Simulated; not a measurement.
Start from SrZrO₃ (space group P4mm, No. 99; a = 4.111 Å, c = 4.192 Å; a cell from a computed database, its experimental status unchecked).

Calculations: PBEsol, spin-orbit coupling left out.

Before the change:

The gap between the host's bands comes out as 3.35 eV. The gap character is indirect, R → Γ.

One thing is altered: 0.142 holes added to each cell, a density of 2.0×10^21 cm⁻³, with a uniform compensating background at fixed cell and a 300 K Fermi–Dirac width.

### Question
What does the calculation give for the largest internal atomic displacement, Fermi level from band edge, gap between the host's bands and gap character after the change?

### Answer
The largest internal atomic displacement comes out as 0.016 Å; the Fermi level relative to the doped band's edge (positive inside the band; to 0.05 eV) amounts to +0.10 eV; the gap between the host's bands rises by 0.12 eV, from 3.35 eV to 3.47 eV; the gap character remains indirect, R → Γ.

Carriers are added with a uniform compensating background; total energy and stress of such cells depend on the potential's zero and are not compared; many-body gap narrowing is missing at this level. Gaps are read on the SCF mesh and a high-symmetry path. Whether these cells are dynamically stable was not tested.
